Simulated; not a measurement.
# Response to strain in ZnO

The reference is ZnO in the wurtzite structure (space group P6_3mc, No. 186; a = 3.230 Å, c = 5.214 Å). Axes: x lies along a and z along c of the hexagonal cell.

Strains are applied to the cell and any free atomic positions relax.

Level of theory: PBEsol, without spin-orbit coupling.

Notes on the quantities. pressure: mean of the normal stresses, compression positive.

| variant | electron mass | band gap | pressure | shortest interatomic distance |
|---|---|---|---|---|
| base | 0.13 mₑ (at Γ) | 0.70 eV | 0.00 GPa | 1.969 Å |
| uniaxial strain ε_xx = −3.00 % | 0.14 mₑ along x, 0.14 mₑ along y, 0.14 mₑ along z (at Γ) | 0.69 eV | 4.60 GPa | (withheld) |
| uniaxial strain ε_xx = −2.40 % | 0.14 mₑ (at Γ) | 0.69 eV | 3.64 GPa | 1.952 Å |
| uniaxial strain ε_xx = −1.80 % | 0.14 mₑ (at Γ) | 0.70 eV | 2.70 GPa | (withheld) |
| uniaxial strain ε_xx = −1.20 % | 0.14 mₑ (at Γ) | 0.70 eV | (withheld) | (withheld) |
| uniaxial strain ε_xx = −0.60 % | 0.13 mₑ (at Γ) | 0.70 eV | 0.88 GPa | 1.965 Å |

Task: Some entries are withheld; estimate them.

Result: 
- uniaxial strain ε_xx = −3.00 %, shortest interatomic distance: 1.948 Å
- uniaxial strain ε_xx = −1.80 %, shortest interatomic distance: 1.957 Å
- uniaxial strain ε_xx = −1.20 %, pressure: 1.78 GPa
- uniaxial strain ε_xx = −1.20 %, shortest interatomic distance: 1.961 Å

Masses are band curvatures over ±0.01 Å⁻¹ around the edge. No phonon test of stability was made.
